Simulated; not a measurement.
Consider this model of amorphous Ti23O46 on rock-salt TiN (001). The first 72 atoms are the crystal; the cell repeats, so the film has two interfaces. The lateral cell is the crystal's; the film's thickness and make-up were set by hand, and it can trade atoms with the crystal's faces. No test for moments was run.

The film was packed at random, melted and quenched on the CHGNet potential while the crystal's atoms were held, annealed with the faces free, and all was then relaxed with DFT. O and N atoms were pushed apart under 1.9 Å during the dynamics, to hinder bonds among them. The hot cell started wider than the set density and was brought back towards it in steps. It is the lowest in DFT energy of 8 quenches. It is a model cell: composition and starting density were chosen by hand. No dispersion term was used.

```yaml
crystal:
  lattice:
    - [9.00904, 0.00000, 0.00000]
    - [0.00000, 9.00904, 0.00000]
    - [0.00000, 0.00000, 19.36709]
  atoms:
    - { symbol: N, position: [0.97613, 0.99811, 0.01650] }
    - { symbol: N, position: [0.97603, 0.33181, 0.01317] }
    - { symbol: N, position: [0.98139, 0.66739, 0.02065] }
    - { symbol: N, position: [0.31132, 0.99965, 0.01946] }
    - { symbol: N, position: [0.30982, 0.33529, 0.01550] }
    - { symbol: N, position: [0.31064, 0.67198, 0.01794] }
    - { symbol: N, position: [0.64526, 0.00049, 0.02018] }
    - { symbol: N, position: [0.64418, 0.33141, 0.02050] }
    - { symbol: N, position: [0.64426, 0.66521, 0.01363] }
    - { symbol: N, position: [0.14436, 0.16773, 0.12439] }
    - { symbol: N, position: [0.14537, 0.50115, 0.12488] }
    - { symbol: N, position: [0.14512, 0.83472, 0.12558] }
    - { symbol: N, position: [0.47736, 0.16725, 0.12571] }
    - { symbol: N, position: [0.47775, 0.50186, 0.12743] }
    - { symbol: N, position: [0.47866, 0.83388, 0.12443] }
    - { symbol: N, position: [0.81190, 0.16648, 0.12635] }
    - { symbol: N, position: [0.81177, 0.50071, 0.12573] }
    - { symbol: N, position: [0.81120, 0.83292, 0.12672] }
    - { symbol: N, position: [0.97916, 0.00232, 0.23719] }
    - { symbol: N, position: [0.97921, 0.33549, 0.23601] }
    - { symbol: N, position: [0.97880, 0.66831, 0.23910] }
    - { symbol: N, position: [0.31240, 0.00186, 0.23651] }
    - { symbol: N, position: [0.31122, 0.33525, 0.23528] }
    - { symbol: N, position: [0.31327, 0.66784, 0.23776] }
    - { symbol: N, position: [0.64546, 0.00033, 0.23746] }
    - { symbol: N, position: [0.64559, 0.33567, 0.23621] }
    - { symbol: N, position: [0.64585, 0.66797, 0.23713] }
    - { symbol: N, position: [0.14659, 0.17214, 0.34364] }
    - { symbol: N, position: [0.14525, 0.50340, 0.34376] }
    - { symbol: N, position: [0.14734, 0.83583, 0.34601] }
    - { symbol: N, position: [0.47962, 0.16857, 0.34117] }
    - { symbol: N, position: [0.47921, 0.50135, 0.34767] }
    - { symbol: N, position: [0.48120, 0.83451, 0.34419] }
    - { symbol: N, position: [0.81322, 0.16920, 0.34651] }
    - { symbol: N, position: [0.81440, 0.50355, 0.34344] }
    - { symbol: N, position: [0.81179, 0.83442, 0.34503] }
    - { symbol: Ti, position: [0.14478, 0.15967, 0.01289] }
    - { symbol: Ti, position: [0.14330, 0.51164, 0.01606] }
    - { symbol: Ti, position: [0.14821, 0.83574, 0.00995] }
    - { symbol: Ti, position: [0.47944, 0.16741, 0.01780] }
    - { symbol: Ti, position: [0.47987, 0.50017, 0.01651] }
    - { symbol: Ti, position: [0.47476, 0.83911, 0.01202] }
    - { symbol: Ti, position: [0.80323, 0.16342, 0.01717] }
    - { symbol: Ti, position: [0.80790, 0.49559, 0.01527] }
    - { symbol: Ti, position: [0.81757, 0.82729, 0.01984] }
    - { symbol: Ti, position: [0.97894, 0.99885, 0.12695] }
    - { symbol: Ti, position: [0.97698, 0.33376, 0.12368] }
    - { symbol: Ti, position: [0.98069, 0.66850, 0.12859] }
    - { symbol: Ti, position: [0.30938, 0.99956, 0.12790] }
    - { symbol: Ti, position: [0.31284, 0.33639, 0.12350] }
    - { symbol: Ti, position: [0.31091, 0.66965, 0.12697] }
    - { symbol: Ti, position: [0.64431, 0.00116, 0.12764] }
    - { symbol: Ti, position: [0.64470, 0.33422, 0.12827] }
    - { symbol: Ti, position: [0.64388, 0.66505, 0.12341] }
    - { symbol: Ti, position: [0.14615, 0.16965, 0.23509] }
    - { symbol: Ti, position: [0.14549, 0.50274, 0.23434] }
    - { symbol: Ti, position: [0.14603, 0.83451, 0.23910] }
    - { symbol: Ti, position: [0.47830, 0.16850, 0.23387] }
    - { symbol: Ti, position: [0.47865, 0.50077, 0.24044] }
    - { symbol: Ti, position: [0.47956, 0.83382, 0.23560] }
    - { symbol: Ti, position: [0.81174, 0.16823, 0.23732] }
    - { symbol: Ti, position: [0.81202, 0.50276, 0.23539] }
    - { symbol: Ti, position: [0.81258, 0.83370, 0.23493] }
    - { symbol: Ti, position: [0.97668, 0.99756, 0.34826] }
    - { symbol: Ti, position: [0.98363, 0.34577, 0.34628] }
    - { symbol: Ti, position: [0.97507, 0.66787, 0.34802] }
    - { symbol: Ti, position: [0.32104, 0.00818, 0.34456] }
    - { symbol: Ti, position: [0.31255, 0.33635, 0.34616] }
    - { symbol: Ti, position: [0.31321, 0.66749, 0.34792] }
    - { symbol: Ti, position: [0.64226, 0.99612, 0.34624] }
    - { symbol: Ti, position: [0.64384, 0.33373, 0.34457] }
    - { symbol: Ti, position: [0.64974, 0.66943, 0.35011] }
    - { symbol: Ti, position: [0.95948, 0.13388, 0.61188] }
    - { symbol: Ti, position: [0.62503, 0.99365, 0.53991] }
    - { symbol: Ti, position: [0.84727, 0.90974, 0.72591] }
    - { symbol: Ti, position: [0.46658, 0.31335, 0.61394] }
    - { symbol: Ti, position: [0.32767, 0.69840, 0.56891] }
    - { symbol: Ti, position: [0.64066, 0.64058, 0.90490] }
    - { symbol: Ti, position: [0.97924, 0.75886, 0.56051] }
    - { symbol: Ti, position: [0.97383, 0.34739, 0.90680] }
    - { symbol: Ti, position: [0.32621, 0.34777, 0.90924] }
    - { symbol: Ti, position: [0.49894, 0.79625, 0.74867] }
    - { symbol: Ti, position: [0.92643, 0.95967, 0.88704] }
    - { symbol: Ti, position: [0.43561, 0.20969, 0.75576] }
    - { symbol: Ti, position: [0.47682, 0.47430, 0.45190] }
    - { symbol: Ti, position: [0.77349, 0.27879, 0.75341] }
    - { symbol: Ti, position: [0.22108, 0.95844, 0.82804] }
    - { symbol: Ti, position: [0.17465, 0.69286, 0.71090] }
    - { symbol: Ti, position: [0.65736, 0.66809, 0.54535] }
    - { symbol: Ti, position: [0.93322, 0.52480, 0.67078] }
    - { symbol: Ti, position: [0.15786, 0.18169, 0.46449] }
    - { symbol: Ti, position: [0.80316, 0.19361, 0.45142] }
    - { symbol: Ti, position: [0.17356, 0.83329, 0.45084] }
    - { symbol: Ti, position: [0.14013, 0.30342, 0.74570] }
    - { symbol: Ti, position: [0.60444, 0.03746, 0.87591] }
    - { symbol: O, position: [0.75954, 0.95879, 0.81444] }
    - { symbol: O, position: [0.27756, 0.78553, 0.78517] }
    - { symbol: O, position: [0.77968, 0.84111, 0.54874] }
    - { symbol: O, position: [0.83863, 0.58361, 0.58897] }
    - { symbol: O, position: [0.22805, 0.11238, 0.75773] }
    - { symbol: O, position: [0.49209, 0.14224, 0.56807] }
    - { symbol: O, position: [0.31340, 0.29564, 0.67336] }
    - { symbol: O, position: [0.81312, 0.13594, 0.91385] }
    - { symbol: O, position: [0.78121, 0.47446, 0.72529] }
    - { symbol: O, position: [0.48563, 0.50452, 0.56392] }
    - { symbol: O, position: [0.99800, 0.01998, 0.44691] }
    - { symbol: O, position: [0.81928, 0.80348, 0.91648] }
    - { symbol: O, position: [0.58166, 0.67501, 0.80665] }
    - { symbol: O, position: [0.83654, 0.11520, 0.70094] }
    - { symbol: O, position: [0.97829, 0.93618, 0.63192] }
    - { symbol: O, position: [0.47914, 0.49892, 0.91240] }
    - { symbol: O, position: [0.46501, 0.99839, 0.79407] }
    - { symbol: O, position: [0.37371, 0.71318, 0.66987] }
    - { symbol: O, position: [0.58765, 0.27593, 0.68736] }
    - { symbol: O, position: [0.31145, 0.33200, 0.45212] }
    - { symbol: O, position: [0.64481, 0.33454, 0.45101] }
    - { symbol: O, position: [0.66333, 0.85128, 0.69457] }
    - { symbol: O, position: [0.33127, 0.34620, 0.80674] }
    - { symbol: O, position: [0.18511, 0.84510, 0.55086] }
    - { symbol: O, position: [0.12431, 0.62339, 0.61421] }
    - { symbol: O, position: [0.14025, 0.47307, 0.91159] }
    - { symbol: O, position: [0.45730, 0.16812, 0.91410] }
    - { symbol: O, position: [0.13363, 0.51404, 0.74230] }
    - { symbol: O, position: [0.65015, 0.02093, 0.44908] }
    - { symbol: O, position: [0.79797, 0.14438, 0.55371] }
    - { symbol: O, position: [0.13566, 0.87982, 0.91055] }
    - { symbol: O, position: [0.97899, 0.31204, 0.44748] }
    - { symbol: O, position: [0.52298, 0.85421, 0.91303] }
    - { symbol: O, position: [0.00713, 0.32257, 0.66485] }
    - { symbol: O, position: [0.13971, 0.18474, 0.91028] }
    - { symbol: O, position: [0.31928, 0.66401, 0.46172] }
    - { symbol: O, position: [0.96377, 0.29375, 0.80492] }
    - { symbol: O, position: [0.64110, 0.64077, 0.45432] }
    - { symbol: O, position: [0.12210, 0.17251, 0.55630] }
    - { symbol: O, position: [0.95787, 0.72285, 0.71470] }
    - { symbol: O, position: [0.29008, 0.01470, 0.44566] }
    - { symbol: O, position: [0.80584, 0.49361, 0.90910] }
    - { symbol: O, position: [0.50192, 0.81977, 0.55656] }
    - { symbol: O, position: [0.99838, 0.71059, 0.46700] }
    - { symbol: O, position: [0.02447, 0.94953, 0.79825] }
    - { symbol: O, position: [0.62243, 0.23167, 0.81142] }
```

Computed with PBE, scalar-relativistic without spin-orbit coupling (plane waves to 420 eV, PAW). Sampling: a 3×3×1 Γ-centred mesh; Fermi-Dirac width 0.1 eV; no spin polarisation. On the 2D mesh stress components reach 4.4 GPa and force components 0.08 eV/Å. The crystal spans z = 0.2 to 6.8 Å (c = 19.4 Å).

The quench (nominally 650 K/ps over its main leg) was far faster than any real one, so the model tends to hold more defects than a real film. One small periodic cell is one sample of the glass; other quenches scatter about these values.

log10 of the states by slice (weights in the atoms' Voronoi cells, binned by the atoms' height, so slices without atoms are blank; states per eV and 1 Å slice, plus 0.01; Gaussian width 0.15 eV), x = z in Å, y = E - EF in eV:

```
|9090909080977887780|
|9090909080977887780|
|8080808080877887780|
|8080808070866787770|
|8080808070755676670|
|8080808060633344460|
|7070707060421133360|
|7070707050310122250|
|7070707050310012250|
|6070707050310012240|
|6060607050310012140|
|5060605030100001030|
|5050505030100001030|
|6050506040211113150|
|7060607060433435360|
|8070708070656757480|
|8070708080867878480|
|8080808080868878580|
|8080808080877878580|
|8080808080877878580|
|9080809080877878580|
|9090909080877878580|
|9090909080877878580|
|9090909080877878580|
|9090909090877878580|
|9090909090877878590|
|8090908090877878590|
|8080808090877888690|
|8080808090977888690|
```
Scale: ten equal steps from -2.000 (start of '0') to 1.420 (end of '9'), in the order '0123456789'; x runs from 0.510 to 18.9, y from -6.00 (bottom) to 1.00 (top).

The crystal has no gap. Summed from the Fermi level, the states in the middle of the film pass 0.03 per atom as follows. Filled states set in 0.3 eV below the Fermi level and empty ones 0.1 eV above. These are onsets in a thin model, which defect states and tails from the crystal can set; they aren't measured barriers. The two onsets don't bound a gap: in the map the film's states run on through the Fermi level, at the foot of its mostly empty band. Its filled states pass 0.2 per atom only at -3.0 eV. Semilocal gaps of insulators fall short by up to several eV, and these onsets with them.
